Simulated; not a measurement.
Al interstitial in RuAl (Pm-3m). Level of theory: PBE, PAW (plane waves to 420 eV).

Input file:

Input:
```yaml
crystal:
  lattice:
    - [9.01182081, 0.0, 0.0]
    - [0.0, 9.01182081, 0.0]
    - [0.0, 0.0, 9.01182081]
  atoms:
    - { symbol: Al, position: [0.0, 0.0, 0.0] }
    - { symbol: Ru, position: [0.1666666667, 0.1666666667, 0.1666666667] }
    - { symbol: Al, position: [0.0, 0.0, 0.3333333333] }
    - { symbol: Ru, position: [0.1666666667, 0.1666666667, 0.5] }
    - { symbol: Al, position: [0.0, 0.0, 0.6666666667] }
    - { symbol: Ru, position: [0.1666666667, 0.1666666667, 0.8333333333] }
    - { symbol: Al, position: [0.0, 0.3333333333, 0.0] }
    - { symbol: Ru, position: [0.1666666667, 0.5, 0.1666666667] }
    - { symbol: Al, position: [0.0, 0.3333333333, 0.3333333333] }
    - { symbol: Ru, position: [0.1666666667, 0.5, 0.5] }
    - { symbol: Al, position: [0.0, 0.3333333333, 0.6666666667] }
    - { symbol: Ru, position: [0.1666666667, 0.5, 0.8333333333] }
    - { symbol: Al, position: [0.0, 0.6666666667, 0.0] }
    - { symbol: Ru, position: [0.1666666667, 0.8333333333, 0.1666666667] }
    - { symbol: Al, position: [0.0, 0.6666666667, 0.3333333333] }
    - { symbol: Ru, position: [0.1666666667, 0.8333333333, 0.5] }
    - { symbol: Al, position: [0.0, 0.6666666667, 0.6666666667] }
    - { symbol: Ru, position: [0.1666666667, 0.8333333333, 0.8333333333] }
    - { symbol: Al, position: [0.3333333333, 0.0, 0.0] }
    - { symbol: Ru, position: [0.5, 0.1666666667, 0.1666666667] }
    - { symbol: Al, position: [0.3333333333, 0.0, 0.3333333333] }
    - { symbol: Ru, position: [0.5, 0.1666666667, 0.5] }
    - { symbol: Al, position: [0.3333333333, 0.0, 0.6666666667] }
    - { symbol: Ru, position: [0.5, 0.1666666667, 0.8333333333] }
    - { symbol: Al, position: [0.3333333333, 0.3333333333, 0.0] }
    - { symbol: Ru, position: [0.5, 0.5, 0.1666666667] }
    - { symbol: Al, position: [0.3333333333, 0.3333333333, 0.3333333333] }
    - { symbol: Ru, position: [0.5, 0.5, 0.5] }
    - { symbol: Al, position: [0.3333333333, 0.3333333333, 0.6666666667] }
    - { symbol: Ru, position: [0.5, 0.5, 0.8333333333] }
    - { symbol: Al, position: [0.3333333333, 0.6666666667, 0.0] }
    - { symbol: Ru, position: [0.5, 0.8333333333, 0.1666666667] }
    - { symbol: Al, position: [0.3333333333, 0.6666666667, 0.3333333333] }
    - { symbol: Ru, position: [0.5, 0.8333333333, 0.5] }
    - { symbol: Al, position: [0.3333333333, 0.6666666667, 0.6666666667] }
    - { symbol: Ru, position: [0.5, 0.8333333333, 0.8333333333] }
    - { symbol: Al, position: [0.6666666667, 0.0, 0.0] }
    - { symbol: Ru, position: [0.8333333333, 0.1666666667, 0.1666666667] }
    - { symbol: Al, position: [0.6666666667, 0.0, 0.3333333333] }
    - { symbol: Ru, position: [0.8333333333, 0.1666666667, 0.5] }
    - { symbol: Al, position: [0.6666666667, 0.0, 0.6666666667] }
    - { symbol: Ru, position: [0.8333333333, 0.1666666667, 0.8333333333] }
    - { symbol: Al, position: [0.6666666667, 0.3333333333, 0.0] }
    - { symbol: Ru, position: [0.8333333333, 0.5, 0.1666666667] }
    - { symbol: Al, position: [0.6666666667, 0.3333333333, 0.3333333333] }
    - { symbol: Ru, position: [0.8333333333, 0.5, 0.5] }
    - { symbol: Al, position: [0.6666666667, 0.3333333333, 0.6666666667] }
    - { symbol: Ru, position: [0.8333333333, 0.5, 0.8333333333] }
    - { symbol: Al, position: [0.6666666667, 0.6666666667, 0.0] }
    - { symbol: Ru, position: [0.8333333333, 0.8333333333, 0.1666666667] }
    - { symbol: Al, position: [0.6666666667, 0.6666666667, 0.3333333333] }
    - { symbol: Ru, position: [0.8333333333, 0.8333333333, 0.5] }
    - { symbol: Al, position: [0.6666666667, 0.6666666667, 0.6666666667] }
    - { symbol: Ru, position: [0.8333333333, 0.8333333333, 0.8333333333] }
    - { symbol: Al, position: [0.0, 0.0673, 0.166667] }
  host:
    repeats: [3, 3, 3]
    atoms:
      - { symbol: Al, position: [0.0, 0.0, 0.0] }
      - { symbol: Ru, position: [0.5, 0.5, 0.5] }
basis:
  ecutwfc: 420
  ecutrho_ratio: 4
  xc_grid: 2
kpoints:
  mp_grid: { grid: [4, 4, 4], shift: [0.5, 0.5, 0.5] }
hamiltonian:
  xc: pbe
  dispersion: none
  pseudopotentials: { kind: paw }
scf:
  n_extra_bands: 61
  occupations: { method: fermi_dirac, width: 0.05 }
relax:
  f_tol: 0.02
  max_steps: 90
checkpoint:
  write: qp0m0.run
  write_every: 1000
output:
  forces: true
```

Program output, shortened and rounded:

```
WARN the atoms were moved onto the symmetric positions of the space group found under crystal.symmetry.tolerance 1.0e-5 (fractional …
Relaxation: its limit of steps is 90 (relax.max_steps)
WARN dft: RAYON_NUM_THREADS=4 ignored (pool sized by the plan → 4); use --threads N
Pseudopotentials: kind: paw
Pseudopotential: Al, paw, valence charge 3
Pseudopotential: Ru, paw, valence charge 16
Functional definition: PBE
Crystal: 55 atoms, lattice volume = 731.876 Å³
Basis set: ecut = 420 eV, 14243 PW (Γ), exchange–correlation on 128×128×128 points (8 copies of the dense FFT grid, shifted against one another)
Bands: 319, of which v1, the nominal top of the filled ones, is band 258 counted from 1 (257 counted from 0)
Symmetry: 4 space group operations
Space group: Pmm2 (ITA 25), of the structure as read, at distance tolerance 9.0e-5 Å
k-points: 8 of 64 (time reversal used)
Initial density: superposition of atomic densities (neutral atoms: chi_scale 0, normalization atom), corrected by the library's trained network
Initial wavefunctions: pseudopotential atomic-orbital guess
Eigensolver: davidson
Functional: x = pbe(κ = 0.804, μ = 0.219515), c = pbe(β = 0.066725)
SCF iter   1: F=—  HF=-173785.611640 eV  |F-HF|=—  |Δ(HF+E_count)|=         —  Δρ=6.63e-3  dr2=9.26e-1  ethr=1.77e-3  ⟨swp⟩=6.1  Hψ=9982  notcnv=0  defer=184
all-band conjugate gradients solve this SCF's bands
preconditioner: auto → Kerker (q_TF=auto, 2.574 Å⁻¹)
SCF iter   2: F=—  HF=-173785.555334 eV  |F-HF|=—  |Δ(HF+E_count)|=   5.63e-2  Δρ=3.47e-3  dr2=3.16e-1  ethr=1.79e-4  ⟨swp⟩=1.6  Hψ=2956  notcnv=0  defer=272
SCF iter   3: F=—  HF=-173785.520960 eV  |F-HF|=—  |Δ(HF+E_count)|=   3.44e-2  Δρ=6.59e-4  dr2=1.64e-2  ethr=6.13e-5  ⟨swp⟩=2.0  Hψ=3284  notcnv=0  defer=272
SCF iter   4: F=—  HF=-173785.518464 eV  |F-HF|=—  |Δ(HF+E_count)|=   2.50e-3  Δρ=2.03e-4  dr2=1.02e-3  ethr=3.18e-6  ⟨swp⟩=2.0  Hψ=3376  notcnv=0  defer=272
SCF iter   5: F=—  HF=-173785.520344 eV  |F-HF|=—  |Δ(HF+E_count)|=   1.88e-3  Δρ=6.15e-5  dr2=8.78e-5  ethr=1.98e-7  ⟨swp⟩=2.0  Hψ=3481  notcnv=0  defer=334
SCF iter   6: F=-173785.520327 eV  HF=-173785.520334 eV  |F-HF|=6.72e-6  |Δ(HF+E_count)|=   1.04e-5  Δρ=1.60e-5  dr2=7.53e-6  ethr=1.94e-9  ⟨swp⟩=4.0  Hψ=7857  notcnv=0
SCF 1 converged in 6 iterations: F = -173785.520327 eV  dr2 = 7.53e-6
relax step   1: F+E_penalty+E_count = -173785.52032717 eV  Δ(F+E_penalty+E_count) = +0.000e0 eV  max|allowed force component| = 2.235e1 eV/Å  Δτ_max = 0.0000 Å  (6 SCF iters, dr2 threshold 1.00e-5 eV, accepted)
relax step   2: F+E_penalty+E_count = -173796.75280288 eV  Δ(F+E_penalty+E_count) = -1.123e1 eV  max|allowed force component| = 1.271e1 eV/Å  Δτ_max = 0.1950 Å  (6 SCF iters, dr2 threshold 1.00e-4 eV, accepted)
relax step   3: F+E_penalty+E_count = -173801.50277162 eV  Δ(F+E_penalty+E_count) = -4.750e0 eV  max|allowed force component| = 5.600e0 eV/Å  Δτ_max = 0.1949 Å  (6 SCF iters, dr2 threshold 1.00e-4 eV, accepted)
relax step   4: F+E_penalty+E_count = -173803.38283542 eV  Δ(F+E_penalty+E_count) = -1.880e0 eV  max|allowed force component| = 2.659e0 eV/Å  Δτ_max = 0.2000 Å  (6 SCF iters, dr2 threshold 1.00e-4 eV, accepted)
relax step   5: F+E_penalty+E_count = -173804.23822472 eV  Δ(F+E_penalty+E_count) = -8.554e-1 eV  max|allowed force component| = 8.365e-1 eV/Å  Δτ_max = 0.2000 Å  (6 SCF iters, dr2 threshold 1.00e-4 eV, accepted)
relax step   6: F+E_penalty+E_count = -173804.41838664 eV  Δ(F+E_penalty+E_count) = -1.802e-1 eV  max|allowed force component| = 4.213e-1 eV/Å  Δτ_max = 0.1131 Å  (6 SCF iters, dr2 threshold 6.93e-5 eV, accepted)
relax step   7: F+E_penalty+E_count = -173804.46197680 eV  Δ(F+E_penalty+E_count) = -4.359e-2 eV  max|allowed force component| = 9.842e-2 eV/Å  Δτ_max = 0.0828 Å  (6 SCF iters, dr2 threshold 1.76e-5 eV, accepted)
relax step   8: F+E_penalty+E_count = -173804.46407274 eV  Δ(F+E_penalty+E_count) = -2.096e-3 eV  max|allowed force component| = 1.032e-2 eV/Å  Δτ_max = 0.0123 Å  (6 SCF iters, dr2 threshold 6.05e-7 eV, accepted)
relax step   9: F+E_penalty+E_count = -173804.46407278 eV  Δ(F+E_penalty+E_count) = -3.303e-8 eV  max|allowed force component| = 1.039e-2 eV/Å  Δτ_max = 0.0000 Å  (7 SCF iters, accepted)
the relaxation is at rest under the 4 symmetry operations that the run kept from its start: a minimum is not shown …
SCF converged after 7 iterations
Stability not checked: this state was not tested for a lower state beside it, because too few of the mixer's solves of this state at the end of the SCF gave a …
Free energy (F): -173804.464073 eV
Harris-Foulkes:  -173804.464073 eV  (|F-HF|=2.91e-11)
Internal energy: -173804.126921 eV  (E = F + TS)
E sigma→0 (E₀):  -173804.295497 eV
Entropy (-TS):   -0.337152 eV (-6.130 meV/atom)
Fermi energy:    16.203521 eV
--- Per-component energies (eV) ---
  E_band       = -3214.541202
  E_kinetic    = 14718.186336
  E_local      = -49285.021692  (includes V_loc(G=0)·N_el)
  E_nonlocal   = 9594.751056
  E_hartree    = 17621.394087
  E_xc         = -6319.023039
  E_vxc        = -7350.466635  (∫ρ·V_xc dr)
  E_paw        = -106561.217830  (= ΣΔE_a)
  E_vpaw       = -6134.773687  (= ΣTr[D̂ρ^β])
  E_aug_tail   = -0.004744  (compensation charges beyond the density's cutoff)
  E_ewald      = -53573.191096
  E_smearing   = -0.337152  (= −TS)
  E_closure    = 0.000000  (closes the sum)
  Σ components = -173804.464073   (vs F -173804.464073, Δ=0.00e0)
  [band-id]    e_kinetic+e_local+e_nonlocal+2·e_hartree+e_vxc+e_vpaw+e_augmentation_tail = -3214.541191   (vs E_band -3214.541202, Δ=1.07e-5)
--- Forces (eV/Å), atoms counted from 1 ---
  atom   1  Al     0.00000000     0.00033685     0.00022313
  atom   2  Ru    -0.00409844    -0.00676367     0.00000000
  atom   3  Al     0.00000000     0.00033685    -0.00022313
  atom   4  Ru     0.00127591    -0.00081475     0.00249256
  atom   5  Al     0.00000000     0.00188140     0.00000000
  atom   6  Ru     0.00127591    -0.00081475    -0.00249256
  atom   7  Al    -0.00000000     0.00639629    -0.00814970
  atom   8  Ru    -0.00874234     0.00407559     0.00000000
  atom   9  Al     0.00000000     0.00639629     0.00814970
  atom  10  Ru    -0.00218173    -0.00029941    -0.00092600
  atom  11  Al     0.00000000     0.00141246     0.00000000
  atom  12  Ru    -0.00218173    -0.00029941     0.00092600
  atom  13  Al     0.00000000    -0.00075642    -0.00086356
  atom  14  Ru    -0.00676317     0.00194735     0.00000000
  atom  15  Al     0.00000000    -0.00075642     0.00086356
  atom  16  Ru     0.00029319    -0.00010123     0.00083274
  atom  17  Al     0.00000000     0.00244630     0.00000000
  atom  18  Ru     0.00029319    -0.00010123    -0.00083274
  atom  19  Al     0.00149812     0.00148330     0.00341867
  atom  20  Ru     0.00000000    -0.01039345     0.00000000
  atom  21  Al     0.00149812     0.00148330    -0.00341867
  atom  22  Ru     0.00000000     0.00117930    -0.00311071
  atom  23  Al    -0.00052089     0.00084322     0.00000000
  atom  24  Ru    -0.00000000     0.00117930     0.00311071
  atom  25  Al     0.00192636    -0.00266266    -0.00009213
  atom  26  Ru     0.00000000     0.00066675     0.00000000
  atom  27  Al     0.00192636    -0.00266266     0.00009213
  atom  28  Ru     0.00000000    -0.00110725     0.00154532
  atom  29  Al     0.00139429     0.00056089     0.00000000
  atom  30  Ru     0.00000000    -0.00110725    -0.00154532
  atom  31  Al     0.00034816    -0.00044756     0.00263750
  atom  32  Ru     0.00000000     0.01032468     0.00000000
  atom  33  Al     0.00034816    -0.00044756    -0.00263750
  atom  34  Ru     0.00000000    -0.00116247    -0.00044678
  atom  35  Al    -0.00114910    -0.00044371     0.00000000
  atom  36  Ru     0.00000000    -0.00116247     0.00044678
  atom  37  Al    -0.00149812     0.00148330     0.00341867
  atom  38  Ru     0.00409844    -0.00676367     0.00000000
  atom  39  Al    -0.00149812     0.00148330    -0.00341867
  atom  40  Ru    -0.00127591    -0.00081475     0.00249256
  atom  41  Al     0.00052089     0.00084322     0.00000000
  atom  42  Ru    -0.00127591    -0.00081475    -0.00249256
  atom  43  Al    -0.00192636    -0.00266266    -0.00009213
  atom  44  Ru     0.00874234     0.00407559     0.00000000
  atom  45  Al    -0.00192636    -0.00266266     0.00009213
  atom  46  Ru     0.00218173    -0.00029941    -0.00092600
  atom  47  Al    -0.00139429     0.00056089     0.00000000
  atom  48  Ru     0.00218173    -0.00029941     0.00092600
  atom  49  Al    -0.00034816    -0.00044756     0.00263750
  atom  50  Ru     0.00676317     0.00194735     0.00000000
  atom  51  Al    -0.00034816    -0.00044756    -0.00263750
  atom  52  Ru    -0.00029319    -0.00010123     0.00083274
  atom  53  Al     0.00114910    -0.00044371     0.00000000
  atom  54  Ru    -0.00029319    -0.00010123    -0.00083274
  atom  55  Al     0.00000000    -0.00517783     0.00000000
  max |Σ_I F_I| component: 2.99e-6 eV/Å
--- Band table ---
  band table: none
--- Relaxed structure (9 steps of the walk, 9 accepted, 0 SCFs on fresh bases) ---
  F+E_penalty+E_count = -173804.46407278 eV   max|allowed force component| = 1.039e-2 eV/Å
  atoms:
    - { symbol: Al, position: [1.77538e-19, -0.037658, -0.052260] }
    - { symbol: Ru, position: [0.232979, 0.184427, 0.166667] }
    - { symbol: Al, position: [1.77538e-19, -0.037658, 0.385593] }
    - { symbol: Ru, position: [0.165455, 0.164895, 0.491764] }
    - { symbol: Al, position: [1.77538e-19, 0.002019, 0.666667] }
    - { symbol: Ru, position: [0.165455, 0.164895, 0.841569] }
    - { symbol: Al, position: [1.77538e-19, 0.339705, -0.000223] }
    - { symbol: Ru, position: [0.167486, 0.499427, 0.166667] }
    - { symbol: Al, position: [1.77538e-19, 0.339705, 0.333556] }
    - { symbol: Ru, position: [0.163099, 0.501226, 0.501930] }
    - { symbol: Al, position: [1.77538e-19, 0.326637, 0.666667] }
    - { symbol: Ru, position: [0.163099, 0.501226, 0.831403] }
    - { symbol: Al, position: [1.77538e-19, 0.666397, 0.004195] }
    - { symbol: Ru, position: [0.162061, 0.852418, 0.166667] }
    - { symbol: Al, position: [1.77538e-19, 0.666397, 0.329139] }
    - { symbol: Ru, position: [0.176427, 0.820622, 0.510722] }
    - { symbol: Al, position: [1.77538e-19, 0.662021, 0.666667] }
    - { symbol: Ru, position: [0.176427, 0.820622, 0.822611] }
    - { symbol: Al, position: [0.337754, -0.011736, -0.013288] }
    - { symbol: Ru, position: [0.5, 0.169195, 0.166667] }
    - { symbol: Al, position: [0.337754, -0.011736, 0.346622] }
    - { symbol: Ru, position: [0.5, 0.168010, 0.500350] }
    - { symbol: Al, position: [0.334224, 0.005855, 0.666667] }
    - { symbol: Ru, position: [0.5, 0.168010, 0.832983] }
    - { symbol: Al, position: [0.338343, 0.351713, -0.018294] }
    - { symbol: Ru, position: [0.5, 0.501660, 0.166667] }
    - { symbol: Al, position: [0.338343, 0.351713, 0.351627] }
    - { symbol: Ru, position: [0.5, 0.504691, 0.504760] }
    - { symbol: Al, position: [0.329729, 0.330250, 0.666667] }
    - { symbol: Ru, position: [0.5, 0.504691, 0.828574] }
    - { symbol: Al, position: [0.333062, 0.668008, 0.004374] }
    - { symbol: Ru, position: [0.5, 0.835606, 0.166667] }
    - { symbol: Al, position: [0.333062, 0.668008, 0.328960] }
    - { symbol: Ru, position: [0.5, 0.828409, 0.505379] }
    - { symbol: Al, position: [0.336297, 0.656685, 0.666667] }
    - { symbol: Ru, position: [0.5, 0.828409, 0.827954] }
    - { symbol: Al, position: [0.662246, -0.011736, -0.013288] }
    - { symbol: Ru, position: [0.767021, 0.184427, 0.166667] }
    - { symbol: Al, position: [0.662246, -0.011736, 0.346622] }
    - { symbol: Ru, position: [0.834545, 0.164895, 0.491764] }
    - { symbol: Al, position: [0.665776, 0.005855, 0.666667] }
    - { symbol: Ru, position: [0.834545, 0.164895, 0.841569] }
    - { symbol: Al, position: [0.661657, 0.351713, -0.018294] }
    - { symbol: Ru, position: [0.832514, 0.499427, 0.166667] }
    - { symbol: Al, position: [0.661657, 0.351713, 0.351627] }
    - { symbol: Ru, position: [0.836901, 0.501226, 0.501930] }
    - { symbol: Al, position: [0.670271, 0.330250, 0.666667] }
    - { symbol: Ru, position: [0.836901, 0.501226, 0.831403] }
    - { symbol: Al, position: [0.666938, 0.668008, 0.004374] }
    - { symbol: Ru, position: [0.837939, 0.852418, 0.166667] }
    - { symbol: Al, position: [0.666938, 0.668008, 0.328960] }
    - { symbol: Ru, position: [0.823573, 0.820622, 0.510722] }
    - { symbol: Al, position: [0.663703, 0.656685, 0.666667] }
    - { symbol: Ru, position: [0.823573, 0.820622, 0.822611] }
    - { symbol: Al, position: [1.77538e-19, 0.094019, 0.166667] }
```
